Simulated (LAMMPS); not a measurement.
One boundary with several potentials: a symmetric tilt boundary about [111] in Ni (fcc), boundary plane (4-51) of one grain on (5-4-1) of the other, Σ21.

Interatomic potentials used:
- EAM-type CuNi.eam.alloy: classical force field (static), pair style eam/alloy, file CuNi.eam.alloy (LAMMPS); Onat and Durukanoglu, J Phys Cond Matt, 26, 035404 (2014)
- EAM-type NiAlH_jea.eam.alloy: classical force field (static), pair style eam/alloy, file NiAlH_jea.eam.alloy (LAMMPS); Moody and Baskes, Modell Sim Mater Sci Eng, 3, 289-307 (1995)
- EAM-type smf7: classical force field (static), pair style eam, the elements' _smf7.eam files (smf7) (LAMMPS); Foiles, Phys Rev B 32, 7685 (1985)
- EAM-type universal-3 set of Foiles, Baskes and Daw: classical force field (static), pair style eam, the elements' _u3.eam files (universal-3 set of Foiles, Baskes and Daw) (LAMMPS); Foiles et al, Phys Rev B, 33, 7983 (1986)

```tsv
potential	energy	excess volume	lattice constant
EAM-type CuNi.eam.alloy	1.08 J/m²	0.29 Å	3.520 Å
EAM-type NiAlH_jea.eam.alloy	0.991 J/m²	0.37 Å	3.520 Å
EAM-type smf7	1.21 J/m²	0.27 Å	3.520 Å
EAM-type universal-3 set of Foiles, Baskes and Daw	1.15 J/m²	0.30 Å	3.520 Å
```
